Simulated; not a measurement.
Take BAs in the zinc blende structure (space group F-43m, No. 216) as the base.

```
CELL_PARAMETERS angstrom
      0.00000     2.38393     2.38393
      2.38393     0.00000     2.38393
      2.38393     2.38393     0.00000
ATOMIC_POSITIONS crystal
  As 0.75000 0.75000 0.75000
  B  0.00000 0.00000 0.00000
```

Cartesian axes are those of the cell as printed.

Method: Kohn–Sham DFT with the PBEsol functional, run with PAW and 420 eV plane waves, no spin-orbit coupling.

Base values:

```
Item                                Result
---------------------  -------------------
Valence-band top at Γ  0.00, 0.00, 0.00 eV
Band gap                           1.08 eV
```

The change: compressive biaxial strain of 1.32 % in the plane normal to [111], as in epitaxy on a mismatched substrate; the out-of-plane cell vector and the atoms relax.

Q: What does the calculation give for the in-plane stress after the change?

A: The mean in-plane stress (compression positive) comes out as +5.2 GPa.

Q: Estimate the effect on the valence-band top at Γ.

A: The valence-band top at Γ (three highest levels, from the VBM) changes from 0.00, 0.00, 0.00 eV to 0.00, 0.00, -0.16 eV.

Q: Predict the new band gap.

A: The band gap drops by 0.09 eV (1.08 eV → 0.99 eV).

No phonon test of stability was made.
